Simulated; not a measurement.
Terminations of the (0001) surface of 4H silicon carbide (Si plane on top), measured from the surface 'H on every top atom'. Atoms come from or go to: B: alpha boron, Bi: rhombohedral Bi, C: graphite, Ge: germanium, H: ½ H2(g), In: tetragonal indium, Pb: fcc Pb, Si: silicon. ΔE is the energy of forming the row's surface from that one (negative: more stable at these reservoirs); the vacuum level's shift is aligned on the shared bottom. No zero-point or thermal terms. These are constructed structures in small cells; real faces may alloy, dewet or reconstruct in larger ones, and not all known structures of the face are among them. Slabs of about 10 Å, Fermi-Dirac smearing of 0.025 eV. Bottom of the slabs: H caps. Relaxed from the named starts with such symmetry as they have, on meshes of like density; energies extrapolated to zero smearing; spin only where a row says so; no spin-orbit coupling, no U. Brackets mark spin-polarised runs, whose order is one that fits the cell. Where a second, spin-polarised start was run, the lower counts. A dash marks a value that is undefined for that row (no clear gap, or no work function of a gapped slab) or was not read reliably on its mesh.

Method: PBE (plane waves to 420 eV, PAW).

```csv
surface,atoms added per 1x1,ΔE per 1x1 (eV),slab gap (eV),shift of the vacuum level (eV),work function (eV)
"(√3x√3)R30° Pb adatom at T4 [spin, 1.0 μB a cell]","-1 H, +0.333 Pb",[?],–,-0.83,–
(√3x√3)R30° B adatom at T4,"+0.333 B, -1 H",1.26,2.42,0.20,–
"(√3x√3)R30° Si adatom at H3 [spin, 1.0 μB a cell]","-1 H, +0.333 Si",1.31,0.53,-0.10,–
(√3x√3)R30° Bi adatom at T4,"+0.333 Bi, -1 H",0.74,1.95,-0.70,–
"relaxed from the ideal Si-terminated 1x1 [spin, 1.0 μB a cell]",-1 H,1.55,–,0.27,–
2x2 C adatom at H3,"+0.25 C, -1 H",1.69,–,0.99,–
"Si trimer, 2x2","-1 H, +0.75 Si",[?],–,0.99,5.55
(√3x√3)R30° In adatom at T4,"-1 H, +0.333 In",[?],1.07,-1.19,–
"(√3x√3)R30° C adatom at T4 [spin, 0.7 μB a cell]","+0.333 C, -1 H",2.09,–,-0.27,3.31
"(√3x√3)R30° Ge adatom at T4 [spin, 1.0 μB a cell]","+0.333 Ge, -1 H",1.03,–,-0.15,–
"2x2 Si adatom at T1 [spin start, no net moment]","-1 H, +0.25 Si",1.85,–,0.58,–
(√3x√3)R30° Bi adatom at H3,"+0.333 Bi, -1 H",0.84,[?],-0.60,–
```

Question: Complete the blanks.

Answer: 
- (√3x√3)R30° Pb adatom at T4 [spin, 1.0 μB a cell], ΔE per 1x1 (eV): 1.04
- Si trimer, 2x2, ΔE per 1x1 (eV): 1.54
- (√3x√3)R30° In adatom at T4, ΔE per 1x1 (eV): 1.05
- (√3x√3)R30° Bi adatom at H3, slab gap (eV): 1.75
